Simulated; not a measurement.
The starting structures come from a database of crystals and need not be the phases stable at ambient conditions.

 Where the default PAW files enter, the runs use the earlier of the program's two default sets.

The decay constant κ of evanescent states in the gap governs leakage through a thin film.

Consider the following.

```yaml
crystal:
  lattice:
    - [5.37483, 0.00000, 0.00000]
    - [2.68741, 4.97518, 0.00000]
    - [2.68741, 1.45164, 4.42259]
  atoms:
    - { symbol: Li, position: [0.25000, 0.25000, 0.25000] }
    - { symbol: Li, position: [0.75000, 0.75000, 0.75000] }
    - { symbol: Nb, position: [0.50000, 0.50000, 0.50000] }
    - { symbol: Nb, position: [0.00000, 0.00000, 0.00000] }
    - { symbol: O, position: [0.75000, 0.75000, 0.12964] }
    - { symbol: O, position: [0.25000, 0.25000, 0.87037] }
    - { symbol: O, position: [0.37036, 0.75000, 0.75000] }
    - { symbol: O, position: [0.62963, 0.25000, 0.25000] }
    - { symbol: O, position: [0.12963, 0.75000, 0.37036] }
    - { symbol: O, position: [0.87037, 0.25000, 0.62963] }
```

Space group of this cell: R-3c. The cell is strained (all lengths scaled by 1.02); by r2SCAN its mean pressure is -18.9 GPa.

Transport runs along the normal of the first two printed cell vectors, the (101) plane of the conventional cell.

The gap is the functional's own, uncorrected, and κ follows it; spin-orbit coupling is left out. Mid-gap values are interpolated between the computed energies.

Problem. Predict the band gap and the smallest decay constant κ at mid-gap from r2SCAN run with an electronic-structure code.

Solution. Gap 2.58 eV on a 8×8×8 mesh; κ = 0.304 1/Å, at (0.000, 0.500) of the in-plane reciprocal vectors. At the zone centre, at the nearest computed energy, the slowest state has κ = 0.32 1/Å.
